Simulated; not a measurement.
Point defect Hf on the Si site (Hf_Si) in alpha quartz

All values below come from PBE, PAW (plane waves to 420 eV). The supercell holds 243 host sites (3×3×3 repeats of a cell of 9 atoms), with a Γ-point k-point sampling for the final energies. Site at the start: the Si site. Charged cells carry a point-charge image correction with potential alignment at far atoms. Dielectric constants: PBE linear response of the host. Host gap at this level: 5.68 eV. These values are not converged in cell size to better than tenths of an eV. PBE underestimates the host's gap, which shifts levels and can delocalise carriers. Spin–orbit coupling is left out, which matters for these heavy elements. Each state is the lowest found from its start.

Formation energies E_f are given with the Fermi level at the valence-band maximum. Chemical conditions: O-rich (Δμ(Si) = -8.33 eV, Δμ(Hf) = -10.50 eV, bounded by HfSiO4 (I4_1/amd); only phases computed here count, gases as isolated molecules at 0 K); Si-rich (Δμ(Si) = 0.00 eV, Δμ(Hf) = -2.17 eV, bounded by HfSiO4 (I4_1/amd); only phases computed here count, gases as isolated molecules at 0 K). Reference phases: Hf: hcp Hf, Si: silicon.

Charges with a result: +1, 0, −1. Others weren't obtained, and one of them could lie lower, also by skipping a charge.

```
charge         moment (μB)  point group  largest move off a lattice site (Å)  image correction with alignment (eV)  E_f, O-rich (eV)  E_f, Si-rich (eV)
------  ------------------  -----------  -----------------------------------  ------------------------------------  ----------------  -----------------
+1*               quenched            –                                 0.42                                     –                 –                  –
0       not spin-polarised           C2                                 0.42                                  0.00              1.25               1.25
−1*               quenched            –                                 0.42                                     –                 –                  –
```

* At this level the carrier isn't localised at the defect: at charge +1 holes occupy the valence band; at charge −1 electrons occupy the conduction band. Such a state is shallow or no state of the defect, and this cell gives it no level.

Point groups are those of the whole cell at tolerances of 0.03 and 0.1 Å ("near" where only the looser one holds); none is given for unsettled states.

Starting moments that weren't kept: charge +1 began with 1 μB and ended with 0.0; charge −1 began with 1 μB and ended with 0.0.

Flagged in the runs: a doubtful potential alignment, a host whose relaxation on this sampling wasn't shown to rest, a strain field that reaches the edge of the cell, zone-centre sampling.

All states together cost roughly 4 core-hours.
